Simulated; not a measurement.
Defect migration in beta Ga2O3 with all lengths changed by +1 %: interstitial Cu, charge state +1. The step: Cu moves alone to another site; the atom moves 1.56 Å along (0.00, -0.50, 0.00) of the unit cell; the moving atom starts with neighbours 2 O at 1.82 Å and ends with 2 O at 1.82 Å. DFT values are from the program (plane-wave PAW, 420 eV unless said) in a cell of 120 host sites, spin-restricted, static, with no finite-size correction. The charge state is imposed; whether it is stable for some Fermi level was not computed. Sites that were not tried may lie lower. For the PBE band: the saddle point's order was not checked, and it lies on a symmetry element of the cell, where a band can be held.

```tsv
Level	Forward barrier (eV)	Cost of the band or of the saddle's single point
CHGNet universal potential (has no charge state), its own band	0.13	-
PBE, the Γ point alone, band relaxed	0.31	around 40 core-minutes (rough)
PBE, a 2×2×2 k-point mesh shifted by half a step, same geometries	0.25	very roughly 14 core-minutes
```

The program is a code for electronic structure.
